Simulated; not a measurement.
The starting structures come from a database of crystals and need not be the phases stable at ambient conditions.

## Evanescent states of AuBr (I4_1/amd, not sure to be the ambient phase, 8 atoms a cell, 28.0 Å³ an atom) along the normal of (110)

The numbers are results of r2SCAN (plane waves, PAW), not measurements.

The gap is the functional's own, uncorrected, and κ follows it; spin-orbit coupling is left out.

Energies count from the valence-band top; κ is the least over a 6×6 mesh across the current.

```json
[
 {"E (eV)": "0.06", "κ (1/Å)": "0.166", "where": "Γ"},
 {"E (eV)": "0.17", "κ (1/Å)": "0.174", "where": "Γ"},
 {"E (eV)": "0.28", "κ (1/Å)": "0.180", "where": "Γ"},
 {"E (eV)": "0.39", "κ (1/Å)": "0.185", "where": "Γ"},
 {"E (eV)": "0.49", "κ (1/Å)": "(withheld)", "where": "Γ"},
 {"E (eV)": "0.60", "κ (1/Å)": "(withheld)", "where": "Γ"},
 {"E (eV)": "0.71", "κ (1/Å)": "(withheld)", "where": "Γ"},
 {"E (eV)": "0.82", "κ (1/Å)": "(withheld)", "where": "Γ"},
 {"E (eV)": "0.94", "κ (1/Å)": "(withheld)", "where": "Γ"},
 {"E (eV)": "1.04", "κ (1/Å)": "(withheld)", "where": "Γ"},
 {"E (eV)": "1.16", "κ (1/Å)": "(withheld)", "where": "Γ"},
 {"E (eV)": "1.26", "κ (1/Å)": "(withheld)", "where": "Γ"},
 {"E (eV)": "1.38", "κ (1/Å)": "(withheld)", "where": "Γ"},
 {"E (eV)": "1.49", "κ (1/Å)": "(withheld)", "where": "Γ"},
 {"E (eV)": "1.59", "κ (1/Å)": "(withheld)", "where": "Γ"},
 {"E (eV)": "1.71", "κ (1/Å)": "0.140", "where": "Γ"},
 {"E (eV)": "1.81", "κ (1/Å)": "0.124", "where": "Γ"},
 {"E (eV)": "1.93", "κ (1/Å)": "0.103", "where": "Γ"},
 {"E (eV)": "2.04", "κ (1/Å)": "0.072", "where": "Γ"}
]
```

What belongs in the gaps?


- 0.49, κ (1/Å): 0.188
- 0.60, κ (1/Å): 0.190
- 0.71, κ (1/Å): 0.191
- 0.82, κ (1/Å): 0.191
- 0.94, κ (1/Å): 0.190
- 1.04, κ (1/Å): 0.187
- 1.16, κ (1/Å): 0.183
- 1.26, κ (1/Å): 0.178
- 1.38, κ (1/Å): 0.171
- 1.49, κ (1/Å): 0.163
- 1.59, κ (1/Å): 0.153
